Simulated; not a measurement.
Take HfO2 (space group P4_2/nmc, No. 137; a = 3.568 Å, c = 5.167 Å) as the base.

Now apply this change: hydrostatic tension (pressure −1 GPa).

Levels (PAW, earlier PAW set): PBEsol (420 eV, no spin-orbit coupling); r2SCAN (500 eV, no spin-orbit coupling).

The geometry is relaxed with PBEsol.

* **PBEsol smallest direct gap**: 4.65 eV
* **PBEsol gap character**: indirect, Z → Γ
* **PBEsol lowest conduction level above the VBM at special points**: Γ 4.58 eV; X 5.02 eV; R 5.17 eV; Z 5.29 eV

With r2SCAN at the same geometry, the smallest direct gap increases by 0.66 eV (4.65 eV → 5.31 eV); the gap character becomes indirect, A → Γ (PBEsol: indirect, Z → Γ); the lowest conduction level above the VBM at special points becomes Γ 5.24 eV; X 5.62 eV; R 5.77 eV; Z 5.91 eV (PBEsol: Γ 4.58 eV; X 5.02 eV; R 5.17 eV; Z 5.29 eV).

Single points use the geometry relaxed with PBEsol. Their cutoffs differ, which shifts pressures a little. Spin-orbit coupling, missing from the scalar runs, can matter with Hf. Load acts through the strain it causes; cell and atoms are relaxed under it. No phonon test of stability was made. This is not the structure that HfO2 has at room temperature and ambient pressure.
